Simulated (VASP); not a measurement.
**NbN: energy against strain**

NbN (rock salt, Fm-3m, 10.783 Å³/atom and stress up to 0.13 GPa in the relaxed cell, cube axes along x, y and z) under a strain ε along a cube axis (axis z), the other axes held. PBE in VASP (plane waves, PAW), 600 eV, 18×18×18 Γ-centred mesh, Methfessel-Paxton smearing 0.10 eV; ions are relaxed, or left where forces stay under 0.02 eV/Å, within the symmetry of each cell.

Here s stands for strain and y for E less E0.

```
strain (%)  E less E0 (meV/atom)
----------  --------------------
-1.50                       5.23
-1.00                       2.32
-0.50                       0.60
0.00                        0.00
0.50                        0.45
1.00                        1.88
1.50                        4.24
3.00                           ?
```

The 7 complete rows are fitted with a parabola, y against s. Least squares gives y = -0.002 - 0.2857·s + 2.1048·s². Residuals (row less fit): 0.068, -0.069, -0.067, 0.002, 0.069, 0.063, -0.065; standard error 0.082 (degrees of freedom: 4). Twice the quadratic coefficient over the volume, 2 × 2.1048 meV × 10⁴ × 0.1602 / 10.783 Å³, is the elastic constant C11 = about 630 GPa.

Task: Predict the withheld y at s = 3.00 from the fit, and compare with the calculation.

Result: y = -0.002 - 0.2857 × 3.0 + 2.1048 × 3.0² = 18.084 meV/atom. The calculation gives 16.56 meV/atom, 1.524 meV/atom below the prediction (9.2 % of the range of y in the table). The row lies outside the fitted rows, so this is an extrapolation. From the scatter of the fitted rows alone, a prediction at this place has a standard error of 0.312 meV/atom, so the miss is 4.9 times that.

A polynomial of degree 3 through the 12 other runs of the series gives 16.28 there, so most of the miss is curvature that the fit leaves out. In a metal these values are sensitive to mesh and smearing; energies are taken to zero smearing, stresses follow the free energy. The runs aren't spin-polarised. NbN is here the cubic δ form, which competes with hexagonal ones. For NbN: vASP warned that the highest band is occupied, so more bands are needed. Rows are the converged runs of the series near zero and its far end, less any whose ions stayed unrelaxed beside relaxed ones; series whose fitted rows scatter by over a few per cent of the range, as at a crossing or softening among them, aren't shown in this form. Most that stay on the fit to the last digits aren't either.
